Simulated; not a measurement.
F on monolayer 1H MoS2, one in a 3x3 cell, energies for each (79.0 Å²). Energies are against ½ F2(g), without zero-point or thermal terms; each row is named by its start.

Calculation: PBE (plane waves to 420 eV, PAW).

Slab: 28 atoms; k 2x2x1, smearing 0.01 eV, dipole-corrected; 1 atoms held, the rest relaxed; each run with such symmetry as its start has; spin-polarised, no spin-orbit, no U, no dispersion correction.

A negative adsorption energy means that the adsorbate is more stable on the surface than in its reference. Heights count from the host atoms within 0.3 Å of the top one.

| starting site | E_ads (eV) | height (Å) | nearest host atom (Å) | bonded to | change of the vacuum step (eV) | lateral drift (Å) | moment (μB) |
|---|---|---|---|---|---|---|---|
| top S | … | … | S 1.85 | S | 0.59 | 0.0 | 1.0 |
| over Mo at depth 1.6 Å | -0.47 | 1.74 | S 1.85 | S | 0.55 | 1.7 | 1.0 |
| hollow S-S-S (no short S–F bond forms, though F is still bound relative to a free F atom) | -0.01 | 1.68 | S 2.35 | none within bonding distance | 0.88 | 0.4 | 0.5 |
| bridge S-S (span 3.2 Å) | -0.47 | 1.74 | S 1.85 | S | 0.54 | 1.1 | 1.0 |

Task: Fill in the missing entries.

Result: 
- top S, E_ads (eV): -0.46
- top S, height (Å): 1.81
